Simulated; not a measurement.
Results of r²SCAN+rVV10 (plane waves, PAW) for SiF4 (I-43m, No. 217, 5 atoms in the cell; start mp-1818).

The run printed, among other lines:

```
WARN output.stress: scf.convergence.dr2_threshold = 1.6e-8 eV (the default of a walk held to its f_tol) is looser than the 5e-10 eV advised for a printed …
Relaxation: its limit of steps is 80 (relax.max_steps)
Crystal: 5 atoms, lattice volume = 70.505 Å³
Basis set: ecut = 560 eV, 2123 PW (Γ), exchange–correlation on 108×108×108 points (27 copies of the dense FFT grid, shifted against one another)
Bands: 21, of which v1, the nominal top of the filled ones, is band 16 counted from 1 (15 counted from 0)
Symmetry: 24 space group operations
Space group: I-43m (ITA 217), of the structure as read, at distance tolerance 4.1e-5 Å
k-points: 47 of 1000 (time reversal used)
Initial density: superposition of atomic densities (chi_scale 0.1, normalization cell, long waves kept (reshape's long-wave potential 0.02 eV rms))
Functional: x = r2scan, c = r2scan + rvv10(b = 11.95, C = 0.0093); τ floored in thin density (d = 2e-4 eV/Å³)
SCF iter   1: F=—  HF=-3881.749066 eV  |F-HF|=—  |Δ(HF+E_count)|=         —  Δρ=7.77e-2  dr2=3.06e0  dr2_τ=4.67e-1
SCF iter   2: F=—  HF=-3881.394999 eV  |F-HF|=—  |Δ(HF+E_count)|=   3.54e-1  Δρ=3.76e-2  dr2=3.00e-1  dr2_τ=7.17e-2
  ...
SCF 1 converged in 7 iterations: F = -3881.448733 eV  dr2 = 2.58e-8
Crystal: 5 atoms, lattice volume = 70.505 Å³
Initial density: handed on by an earlier stage of this run
SCF 2 converged in 4 iterations: F = -3881.454797 eV  dr2 = 4.33e-7
Crystal: 5 atoms, lattice volume = 70.505 Å³
SCF 3 converged in 4 iterations: F = -3881.457765 eV  dr2 = 1.87e-7
Crystal: 5 atoms, lattice volume = 70.505 Å³
SCF 4 converged in 3 iterations: F = -3881.457765 eV  dr2 = 4.07e-9
relax step   4: F+E_penalty+E_count = -3881.45776532 eV  Δ(F+E_penalty+E_count) = -5.429e-8 eV  max|allowed force component| = 2.838e-3 eV/Å  Δτ_max = 0.0000 Å  (3 SCF iters, accepted)
Crystal: 5 atoms, lattice volume = 70.505 Å³
SCF iter   1: F=—  HF=-3881.457765 eV  |F-HF|=—  |Δ(HF+E_count)|=         —  Δρ=5.21e-6  dr2=4.07e-9  dr2_τ=1.54e-9
SCF iter   2: F=-3881.457765 eV  HF=-3881.457765 eV  |F-HF|=1.10e-9  |Δ(HF+E_count)|=   2.58e-9  Δρ=2.43e-6  dr2=6.21e-10  dr2_τ=3.72e-10
SCF 5 converged in 2 iterations: F = -3881.457765 eV  dr2 = 6.21e-10
SCF converged after 2 iterations
Free energy (F): -3881.457765 eV
Internal energy: -3881.457765 eV  (E = F + TS)
E sigma→0 (E₀):  -3881.457765 eV
Fermi energy:    1.658177 eV
--- Forces (eV/Å), atoms counted from 1 ---
  atom   1  Si     0.00000000     0.00000000    -0.00000000
  atom   2  F     -0.00284187     0.00284187    -0.00284187
  atom   3  F      0.00284187     0.00284187     0.00284187
  atom   4  F      0.00284187    -0.00284187    -0.00284187
  atom   5  F     -0.00284187    -0.00284187     0.00284187
--- Stress (GPa, compression-positive) ---
        0.299144       0.000000       0.000000
        0.000000       0.299144       0.000000
        0.000000       0.000000       0.299144
  P = ⅓ Tr σ = 0.2991 GPa (2.991 kbar)
```

**Question.** Write an input file that could have produced this run (the log leaves some choices open).

**Answer.** This is not unique; one that fits is 
Input:
```yaml
crystal:
  lattice:
    - [-2.6024811544, 2.6024811544, 2.6024811544]
    - [2.6024811544, -2.6024811544, 2.6024811544]
    - [2.6024811544, 2.6024811544, -2.6024811544]
  atoms:
    - { symbol: Si, position: [0.0, 0.0, 0.0] }
    - { symbol: F, position: [0.0, 0.6557914473, 0.0] }
    - { symbol: F, position: [0.3442085527, 0.3442085527, 0.3442085527] }
    - { symbol: F, position: [0.6557914473, 0.0, 0.0] }
    - { symbol: F, position: [0.0, 0.0, 0.6557914473] }
basis:
  ecutwfc: 560
  ecutrho_ratio: 4
  xc_grid: 3
kpoints:
  mp_grid: { grid: [10, 10, 10] }
hamiltonian:
  xc: r2scan
  dispersion: rvv10
  pseudopotentials: { paw: { folder: ./paw }, kind: paw }
scf:
  occupations: { method: fermi_dirac, width: 0.01 }
output:
  forces: true
  stress: true
  eigenvalues: true
relax:
  f_tol: 0.004
  escape_saddle: false
  max_steps: 80
```

The cell is one volume of an energy–volume scan, off the minimum.

The PAW data were made under PBE.

Note: the relaxation could not lower the start's symmetry, so the cell can be a saddle point above a distorted one.

A start named mp-… is a Materials Project structure, which need not be a measured phase.
